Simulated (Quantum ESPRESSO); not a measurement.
Quantum ESPRESSO is run on BaH₄O₃ (Pmc2_1, 16 atoms in the cell), and the run fails. The aim is a self-consistent single point with DFT, PBEsol, plane waves, GBRV 1.5 ultrasoft (PBESOL) pseudopotentials.

The input file:

```fortran
&control
 calculation = 'scf'
 prefix = 'pwscf'
 outdir = './tmp'
 pseudo_dir = './'
 tprnfor = .true.
 tstress = .true.
/
&system
 ibrav = 8
 celldm(1) = 7.3418807914
 celldm(2) = 1.597845234529
 celldm(3) = 1.753802163929
 nat = 16
 ntyp = 3
 ecutwfc = 40
 ecutrho = 200
 occupations = 'smearing'
 smearing = 'fd'
 degauss = 0.00147
/
&electrons
 conv_thr = 1.0d-10
 mixing_beta = 0.4
/
ATOMIC_SPECIES
Ba   137.3270  ba_pbesol_v1.uspp.F.UPF
H      1.0080  h_pbesol_v1.4.uspp.F.UPF
O     15.9990  O.pbe.UPF
ATOMIC_POSITIONS crystal
Ba    0.0000000000    0.6475200000    0.7530100000
Ba    0.0000000000    0.3524800000    0.2530100000
H     0.5000000000    0.3026100000    0.6105100000
H     0.5000000000    0.6973900000    0.1105100000
H     0.5000000000    0.9857000000    0.5837100000
H     0.5000000000    0.0143000000    0.0837100000
H     0.2006400000    0.1248600000    0.8098900000
H     0.7993600000    0.8751400000    0.3098900000
H     0.7993600000    0.1248600000    0.8098900000
H     0.2006400000    0.8751400000    0.3098900000
O     0.0000000000    0.2039400000    0.8646600000
O     0.0000000000    0.7960600000    0.3646600000
O     0.5000000000    0.5659000000    0.0365900000
O     0.5000000000    0.4341000000    0.5365900000
O     0.5000000000    0.9724400000    0.7236400000
O     0.5000000000    0.0275600000    0.2236400000
K_POINTS automatic
5 3 3  0 0 0
```

Log, with long lists cut:

```
 %%%%%%%%%%%%%%%%%%%%%%%%%%%%%%%%%%%%%%%%%%%%%%%%%%%%%%%%%%%%%%%%%%%%%%%%%%%%%%
     Error in routine readpp (1):
     file ./O.pbe.UPF not found
 %%%%%%%%%%%%%%%%%%%%%%%%%%%%%%%%%%%%%%%%%%%%%%%%%%%%%%%%%%%%%%%%%%%%%%%%%%%%%%

     stopping ...
```

Task: From the messages shown, name the fault and mend the input.

Result: The fault is a potential or basis that cannot be found. The input names a file or set that is not where the program looks, or that does not exist under that name. To fix it, name an oxygen potential that is present and made for PBEsol, like the other two. Supplying the missing O.pbe.UPF would not do, since its name marks it as a PBE potential, which does not match the PBEsol files for Ba and H. The program stopped before any SCF iteration.

The sound input it was made from differs as follows (other fixes are possible):
```diff
-O     15.9990  O.pbe.UPF
+O     15.9990  o_pbesol_v1.2.uspp.F.UPF
```

With that input, the run converged in 13 iterations: free energy E − TS -4678.3960 eV; top of the valence band (on the code's own zero) 3.85 eV; gap on the k-point mesh 4.44 eV; pressure 4.23 GPa; largest force (vector length) 1.719 eV/Å (DFT, PBEsol, plane waves, GBRV 1.5 ultrasoft (PBESOL) pseudopotentials).

On the sound input: the starting cell comes from a database of computed structures (which also holds hypothetical and non-ambient phases and stackings), without a prior relaxation at this level. Its lattice was rescaled by a random factor within 2.5 % of one. With a pressure of about 4 GPa the cell is away from its equilibrium volume at this level. Forces in this geometry exceed 1 eV/Å.
